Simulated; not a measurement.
**KZnF3: response to strain**

Take KZnF3 in the cubic perovskite structure (space group Pm-3m, No. 221) as the base.

```yaml
crystal:
  lattice:
    - [4.05228, 0.00000, 0.00000]
    - [0.00000, 4.05228, 0.00000]
    - [0.00000, 0.00000, 4.05228]
  atoms:
    - { symbol: K, position: [0.00000, 0.00000, 0.00000] }
    - { symbol: Zn, position: [0.50000, 0.50000, 0.50000] }
    - { symbol: F, position: [0.50000, 0.00000, 0.50000] }
    - { symbol: F, position: [0.00000, 0.50000, 0.50000] }
    - { symbol: F, position: [0.50000, 0.50000, 0.00000] }
```

Cartesian axes are those of the cell as printed.

Strains are applied to the cell and any free atomic positions relax.

Level of theory: PBEsol/PAW, no spin-orbit coupling.

| uniaxial strain ε_zz (%) | band gap (eV) |
|---|---|
| 0 | 3.71 |
| 0.6 | 3.68 |
| 1.2 | ? |
| 1.8 | 3.61 |
| 3 | 3.56 |

Question: Fit E_g = E₀ + Dε (ε in %) to the rows shown and predict the withheld row.

Answer: Least squares on the printed values gives E₀ = 3.71 eV, D = -50.8 meV per % of strain (largest residual 0.01 eV); this predicts 3.65 eV, and the run gives 3.64 eV, in agreement.

Stability against distortions was not tested. Many cubic perovskites are stable only at high temperature; tilts and polar distortions were not tested.
